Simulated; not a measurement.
Reference: Zn (P6_3/mmc), r2SCAN, rigid bands (plane waves, PAW, scalar-relativistic); geometry: cell and atoms relaxed with PBEsol.

```
Zn
1.0
    2.57184     0.00000     0.00000
   -1.28592     2.22728     0.00000
    0.00000     0.00000     5.04824
Zn
2
Direct
  0.33333   0.66667   0.25000
  0.66667   0.33333   0.75000
```

| Item | Value |
|---|---|
| density of states at the Fermi level per atom | 0.190 states/eV |
| Drude plasma energy | 9.2 eV |
| root-mean-square Fermi velocity | 15.7 ×10⁵ m/s |

Q: Replace Zn by Cd on the same sites and relax. What happens?

A: Cd (P6_3/mmc): volume per atom 14.5 to 21.2 Å³; density of states at the Fermi level per atom stays about the same (0.190 states/eV to 0.21 states/eV); Drude plasma energy stays about the same (9.2 eV to 8.1 eV); root-mean-square Fermi velocity stays about the same (15.7 ×10⁵ m/s to 15.8 ×10⁵ m/s).

Q: Replace Zn by Os on the same sites and relax. What happens?

A: Os (P6_3/mmc): volume per atom 14.5 to 13.9 Å³; density of states at the Fermi level per atom rises (0.190 states/eV to 0.57 states/eV); Drude plasma energy stays about the same (9.2 eV to 8.7 eV); root-mean-square Fermi velocity falls (15.7 ×10⁵ m/s to 8.4 ×10⁵ m/s).

Q: Replace Zn by Zr on the same sites and relax. What happens?

A: Zr (P6_3/mmc): volume per atom 14.5 to 22.5 Å³; density of states at the Fermi level per atom rises (0.190 states/eV to 0.75 states/eV); Drude plasma energy falls (9.2 eV to 4.2 eV); root-mean-square Fermi velocity falls (15.7 ×10⁵ m/s to 4.5 ×10⁵ m/s).

Moves up to 12 % count as about the same. Metals at this level; values at 300 K, both spins, means over directions. As a rough test of the mesh, the Fermi surface's area from every second k point differs by up to 8 %. Spin-orbit coupling is left out.

The missing spin-orbit coupling matters most for Os (P6_3/mmc).
